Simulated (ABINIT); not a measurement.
**Worked example: self-consistent single point of LiAlO2 (R-3m, 4 atoms in the cell) in ABINIT**

Level of theory: PBEsol, norm-conserving pseudopotentials (PseudoDojo nc-sr-04 PBEsol standard) (plane waves; ABINIT).

This input was run:

```
# LiAlO2, PseudoDojo nc-sr-04 PBEsol standard
pp_dirpath "./"
pseudos "Li.upf, Al.upf, O.upf"
acell 9.4001369916 9.4001369916 9.4001369916
rprim
         0.2807639695    0.1620991534    0.9459891426
        -0.2807639695    0.1620991534    0.9459891426
         0.0000000000   -0.3241983068    0.9459891426
natom 4
ntypat 3
znucl 3 13 8
typat 1 2 3 3
xcart
         0.0000000000    0.0000000000    0.0000000000
         0.0000000000    0.0000000000    7.0585050000
         0.0000000000    0.0000000000    3.3683609370
         0.0000000000    0.0000000000   10.7486490630
      Angstrom
ecut 42
ixc -116133
occopt 1
nband 12
kptopt 1
ngkpt 9 9 9
nshiftk 1
shiftk 0 0 0
nstep 80
tolvrs 1.0e-11
diemac 12
prtwf 0
prtden 0
enunit 1
```

Output, abridged:

```
 Symmetries : space group R-3 m (#166); Bravais hR (rhombohedral)

 -outvars: echo values of preprocessed input variables --------
            acell      9.4001369916E+00  9.4001369916E+00  9.4001369916E+00 Bohr
           diemac      1.20000000E+01
             ecut      4.20000000E+01 Hartree
           enunit           1
              ixc     -116133
         kptrlatt        9    0    0      0    9    0      0    0    9
          kptrlen      4.75059560E+01
            natom           4
            nband          12
            ngfft          60      60      60
             nkpt          85
            nstep          80
             nsym          12
           ntypat           3
            rprim      2.8076396950E-01  1.6209915340E-01  9.4598914260E-01
                      -2.8076396950E-01  1.6209915340E-01  9.4598914260E-01
                       0.0000000000E+00 -3.2419830680E-01  9.4598914260E-01
          spgroup         166
           tolvrs      1.00000000E-11
            typat      1  2  3  3
             xred      0.0000000000E+00  0.0000000000E+00  0.0000000000E+00
                       5.0000000000E-01  5.0000000000E-01  5.0000000000E-01
                       2.3860299886E-01  2.3860299886E-01  2.3860299886E-01
                       7.6139700114E-01  7.6139700114E-01  7.6139700114E-01
            znucl        3.00000   13.00000    8.00000

== DATASET  1 ==================================================================

 Real(R)+Recip(G) space primitive vectors, cartesian coordinates (Bohr,Bohr^-1):
 R(1)=  2.6392198  1.5237542  8.8924275  G(1)=  0.1894499  0.1093790  0.0374851
 R(2)= -2.6392198  1.5237542  8.8924275  G(2)= -0.1894499  0.1093790  0.0374851
 R(3)=  0.0000000 -3.0475085  8.8924275  G(3)=  0.0000000 -0.2187579  0.0374851
 Unit cell volume ucvol=  2.1456658E+02 bohr^3
 Angles (23,13,12)=  3.26116122E+01  3.26116122E+01  3.26116122E+01 degrees

 getcut: wavevector=  0.0000  0.0000  0.0000  ngfft=  60  60  60
         ecut(hartree)=     42.000   => boxcut(ratio)=   2.18832

12 -116133 1 -1 1944                          pspcod,pspxc,lmax,lloc,mmax
     nproj     2     2     0

12 -116133 2 -1 1876                          pspcod,pspxc,lmax,lloc,mmax
     nproj     2     2     2

12 -116133 2 -1 936                           pspcod,pspxc,lmax,lloc,mmax
     nproj     2     2     1

   2.83534101E+02                                ecore*ucvol(ha*bohr**3)

_setup2: Arith. and geom. avg. npw (full set) are    2789.604    2789.596

--- !BeginCycle
solver: {iscf: 7, nstep: 80, nline: 4, wfoptalg: 0, }
tolerances: {tolvrs: 1.00E-11, }
...

     iter   Etot(hartree)      deltaE(h)  residm     vres2
 ETOT  1  -42.517912561262    -4.252E+01 1.090E-01 1.880E+03
 ETOT  2  -42.542201045784    -2.429E-02 2.460E-02 1.771E+03
 ETOT  3  -42.692352997809    -1.502E-01 7.892E-02 9.955E+00
 ETOT  4  -42.693248403253    -8.954E-04 8.475E-03 5.183E-02
 ETOT  5  -42.693250615158    -2.212E-06 4.745E-03 4.193E-04
 ETOT  6  -42.693250636002    -2.084E-08 4.630E-03 2.826E-05
 ETOT  7  -42.693250637176    -1.174E-09 1.416E-03 3.016E-07
 ETOT  8  -42.693250637193    -1.675E-11 1.592E-03 8.084E-09
 ETOT  9  -42.693250637193    -3.624E-13 7.122E-04 1.412E-10
 ETOT 10  -42.693250637193     5.613E-13 1.204E-03 5.540E-13

 At SCF step   10       vres2   =  5.54E-13 < tolvrs=  1.00E-11 =>converged.

 Cartesian components of stress tensor (hartree/bohr^3)
  sigma(1 1)= -5.11070594E-05  sigma(3 2)=  0.00000000E+00
  sigma(2 2)= -5.11070617E-05  sigma(3 1)=  0.00000000E+00
  sigma(3 3)= -6.68348093E-05  sigma(2 1)=  0.00000000E+00

 ----iterations are completed or convergence reached----

 reduced coordinates (array xred) for    4 atoms
       0.000000000000      0.000000000000      0.000000000000
       0.500000000000      0.500000000000      0.500000000000
       0.238602998859      0.238602998859      0.238602998859
       0.761397001141      0.761397001141      0.761397001141
 cartesian forces (eV/Angstrom) at end:
    1     -0.00000000000000    -0.00000000000000    -0.00000000000000
    2     -0.00000000000000    -0.00000000000000    -0.00000000000000
    3     -0.00000000000000    -0.00000000000000     0.13403928579405
    4     -0.00000000000000    -0.00000000000000    -0.13403928579405
 frms,max,avg= 5.4721309E-02 1.3403929E-01   0.000E+00  0.000E+00  0.000E+00 e/A
 length scales=  9.400136991600  9.400136991600  9.400136991600 bohr
              =  4.974338253578  4.974338253578  4.974338253578 angstroms
 Fermi (or HOMO) energy (eV) =   4.42966   Average Vxc (eV)= -11.33493
 Eigenvalues (   eV  ) for nkpt=  85  k points:
 kpt#   1, nband= 12, wtk=  0.00137, kpt=  0.0000  0.0000  0.0000 (reduced coord)
 -37.48224  -14.18398  -12.03407   -0.51612    3.45460    3.45460    4.26094    4.29635
   4.29635   10.97774   12.71462   18.55240
 prteigrs : prtvol=0 or 1, do not print more k-points.

--- !EnergyTerms
comment             : Components of total free energy in Hartree
kinetic             :  2.87546131609247E+01
hartree             :  9.79504671106119E+00
xc                  : -1.12297570164487E+01
Ewald energy        : -3.21286207281674E+01
psp_core            :  1.32142715973044E+00
local_psp           : -2.97391877131316E+01
non_local_psp       : -9.46677221116143E+00
total_energy        : -4.26932506371928E+01
total_energy_eV     : -1.16174243131984E+03
band_energy         : -3.70966799003660E+00
...

-Cartesian components of stress tensor (GPa)         [Pressure=  1.6579E+00 GPa]
- sigma(1 1)= -1.50362135E+00  sigma(3 2)=  0.00000000E+00
- sigma(2 2)= -1.50362141E+00  sigma(3 1)=  0.00000000E+00
- sigma(3 3)= -1.96634765E+00  sigma(2 1)=  0.00000000E+00

 Calculation completed.
```

The run converged in 10 iterations.

The starting cell comes from a database of computed structures (which also holds hypothetical and non-ambient phases and stackings), without a prior relaxation at this level.

Cost on one core of a shared machine: roughly 4 min.
